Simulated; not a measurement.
Formation energy of the bound charge states of Ga vacancy + 1 H in wurtzite GaN (start: the Ga site; 1 H on the vacancy's neighbours; 96-site cell, 2×2×2 shifted sampling) against the Fermi level, N-rich (Δμ(Ga) = -0.88 eV, Δμ(H) = -0.34 eV, bounded by NH3 molecule; only phases computed here count, gases as isolated molecules at 0 K). Level of theory: PBE, PAW (plane waves to 420 eV).

Set-up: 96-site cell; 2×2×2 shifted k-points; host gap 1.71 eV; charged states image-corrected; corrections pass 1 eV, so highly charged states may be off by several tenths; flagged in the runs: a host whose relaxation on this sampling wasn't shown to rest.

Spin: q = 0 and q = −2 were run without a net moment, q = −1 with 1 μB. A triplet wasn't tried for q = 0; if it lies lower, the q = 0 line drops and the (0/−1) crossing moves up.

Left out: charge +1 (carrier in host band states).

```
E_F − E_VBM (eV)  q = 0  q = −1  q = −2
----------------  -----  ------  ------
0.00               4.32    4.61    5.88
0.21               4.32    4.40    5.45
0.43               4.32    4.19    5.03
0.64               4.32    3.97    4.60
0.86               4.32    3.76    4.17
1.07               4.32    3.55    3.74
1.28               4.32    3.33    3.32
1.50               4.32    3.12    2.89
1.71               4.32    2.90    2.46
```

Crossings of the lowest lines: (0/−1) at 0.29 eV; (−1/−2) at 1.27 eV.
